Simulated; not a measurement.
The starting structures come from a database of crystals and need not be the phases stable at ambient conditions.

 Where the default PAW files enter, the runs use the earlier of the program's two default sets.

Given:

```xyz
12
Lattice="5.0747 0.0000 0.0000 0.0000 5.1011 0.0000 0.0000 0.0000 5.2834" Properties=species:S:1:pos:R:3 pbc="T T T"
Zr     1.3522     1.2801     0.1599
Zr     3.7225     3.8306     5.1235
Zr     1.3522     3.8306     2.4818
Zr     3.7225     1.2801     2.8016
O      2.7236     2.5463     1.2145
O      2.3511     5.0968     4.0689
O      2.7236     5.0968     1.4272
O      2.3511     2.5463     3.8562
O      0.3418     2.0093     1.9286
O      4.7328     4.5598     3.3548
O      0.3418     4.5598     0.7131
O      4.7328     2.0093     4.5703
```

Space group of this cell: Pca2_1. The cell is taken as given.

The numbers are results of r2SCAN (plane waves, PAW), not measurements.

The current runs along the normal of the first two printed vectors; no spin-orbit coupling. Scaled by the factor s: all lengths (ions clamped). Meshes 6×6×6 and 6×6 across the current in all rows.

```tsv
s	mean pressure (GPa)	slowest mid-gap decay constant κ (1/Å)
0.98	16.9	0.411
1.00	-0.2	0.402
1.02	-13.2	?
```

### Question
Take the slope of the slowest mid-gap decay constant κ against ln s from the two given rows, extrapolate to s = 1.02, and say what the run there gives.

### Answer
Slope = (0.411 − 0.402) / ln 0.98 = -0.445 1/Å. The line gives 0.402 + (-0.445) × ln 1.02 = 0.393 1/Å. The run gives 0.393 1/Å, as the line does.
